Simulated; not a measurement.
Unnamed-code run on a (001) slab of Ni (cut from a parent of space group no. 225; 6 atoms in the cell): self-consistent single point.

Computed with PBE, PAW files (plane waves; the unnamed code).

```
Ni
1.0
    2.43961     0.00000     0.00000
   -2.43961     2.43961     0.00000
    0.00000     0.00000    20.68780
Ni
6
Direct
  0.00000   0.00000   0.37401
  0.00000   0.50000   0.29003
  0.00000   0.00000   0.54200
  0.00000   0.50000   0.45800
  0.00000   0.00000   0.70997
  0.00000   0.50000   0.62599
```
Moments meant for the start (each program seeds them in its own way; μB, in the order of the atoms Ni Ni Ni Ni Ni Ni): 2.0 2.0 2.0 2.0 2.0 2.0.

Reference input (self-consistent single point, DFT, PBE, plane waves, PAW files): kpoints.mp_grid.grid = 11 11 1; hamiltonian.xc = pbe; hamiltonian.pseudopotentials = {kind: paw} (an earlier, softer set of the program's PAW files); magnetization.spin_polarized = true; scf.occupations.method = gaussian; scf.occupations.width = 0.05 eV. This run's input differs from it in these lines:

Unnamed-code input:
```diff
@@ -13,3 +13,3 @@
 kpoints:
-  mp_grid: { grid: [11, 11, 1] }
+  mp_grid: { grid: [10, 10, 1] }
 hamiltonian:
```

Output, abridged:

```
SCF iter   1: F=—  HF=-35032.891210 eV  |F-HF|=—  |Δ(HF+E_count)|=         —  Δρ=1.22e-1 (↑1.22e-1 ↓7.77e-2)  dr2=7.36e0  dr2_m=1.09e1  M=5.451 μB ∫|m|=5.826 μB  β_m=0.30  ethr=3.10e-3  ⟨swp⟩=10.0  Hψ=14931  notcnv=0  defer=45
Mixer restart at iter 1: flushing history
all-band conjugate gradients solve this SCF's bands
preconditioner: auto → LDOS
spin=Collinear: LDOS preconditioning applied to the charge; magnetization (m = ρ↑ − ρ↓) channel mixes plain (no charge-response kernel on spin).
   [... lines left out ...]
SCF iter  15: F=—  HF=-35036.594335 eV  |F-HF|=—  |Δ(HF+E_count)|=   4.02e-9  Δρ=2.62e-6 (↑2.62e-6 ↓2.51e-6)  dr2=1.82e-8  dr2_m=6.00e-11  M=4.053 μB ∫|m|=4.615 μB  β_m=0.55  ethr=4.33e-11  ⟨swp⟩=2.0  Hψ=3669  notcnv=0  defer=416
SCF iter  16: F=-35036.594335 eV  HF=-35036.594335 eV  |F-HF|=5.72e-9  |Δ(HF+E_count)|=   3.13e-9  Δρ=1.55e-6 (↑2.03e-7 ↓1.55e-6)  dr2=7.58e-9  dr2_m=6.49e-10  M=4.053 μB ∫|m|=4.615 μB  ethr=1.68e-11  ⟨swp⟩=12.5  Hψ=17025  notcnv=0
SCF 1 converged in 16 iterations: F = -35036.594335 eV  dr2 = 7.58e-9
Magnetization: 4.0530 μB (56.0265 up, 51.9735 down)
Absolute magnetization: 4.6217 μB (∫|ρ↑−ρ↓|, with the PAW one-centre terms)
Spin contamination: 0.0547 ħ² per cell (⟨S²⟩ above its minimum at these occupations)
Per-site moments (μB) at R_I (Å): [(0.7029606543526565, 1.0063387124999998), (0.758165984432381, 1.0063387124999998), (0.688715939397061, 1.0063387124999998), (0.6887159393970609, 1.0063387124999998), (0.7581659844323808, 1.0063387124999998), [...]
Free energy (F): -35036.594335 eV
Internal energy: -35036.580257 eV  (E = F + TS)
E sigma→0 (E₀):  -35036.587296 eV
Entropy (-TS):   -0.014078 eV (-2.346 meV/atom)
Fermi energy:    7.237702 eV
--- Forces (eV/Å), atoms counted from 1 ---
  atom   1  Ni     0.00000000     0.00000000    -0.42016680
   [... lines left out ...]
  atom   6  Ni     0.00000000     0.00000000     0.42016680
--- Stress (GPa, compression-positive) ---
        2.627435       0.000000       0.000000
        0.000000       2.627435       0.000000
        0.000000       0.000000       3.326190
  P = ⅓ Tr σ = 2.8604 GPa (28.604 kbar)
  The stress holds the Pulay correction. Without it, at fixed plane waves, as pw.x and ABINIT print it: P = 2.7996 GPa
```

The run converged in 16 iterations. 

The starting cell comes from a database of computed structures (which also holds hypothetical and non-ambient phases and stackings), without a prior relaxation at this level. The slab is cut from that crystal, and its faces are unrelaxed. Its lattice was rescaled in the plane by a random factor within 2.5 % of one. The magnetic order is the one reached from the typed start; others were not searched systematically.

These are the values that this program gave, and no reference: magnetic slabs can end in a higher state.

Cost on one core of a shared machine: roughly 70 s.
